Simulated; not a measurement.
## CdCu2GeSe4, response to strain

Consider CdCu2GeSe4 (space group I-42m, No. 121; a = 5.730 Å, c = 11.024 Å). Axes: x, y, z lie along a, b, c of the conventional cell.

Strains are applied to the cell and any free atomic positions relax; under biaxial strain the out-of-plane vector relaxes too.

Method: Kohn–Sham DFT with the PBEsol functional, run with PAW and 420 eV plane waves, without spin-orbit coupling.

Notes on the quantities. energy relative to the base: free energy F; pressure: mean of the normal stresses, compression positive.

```tsv
change	energy relative to the base	pressure	shortest interatomic distance
base	0 meV/atom	0.0 GPa	2.382 Å
biaxial strain −3.00 %, plane normal [001], relaxed out of plane	+9.5 meV/atom	1.5 GPa	2.366 Å
biaxial strain −2.25 %, plane normal [001], relaxed out of plane	+5.3 meV/atom	1.1 GPa	2.370 Å
biaxial strain −1.50 %, plane normal [001], relaxed out of plane	+2.3 meV/atom	0.7 GPa	2.374 Å
biaxial strain −0.75 %, plane normal [001], relaxed out of plane	+0.6 meV/atom	0.4 GPa	2.378 Å
```

The mesh was chosen for an insulator and is coarse for the gapless case. Whether these cells are dynamically stable was not tested. All final runs are without spin polarisation.
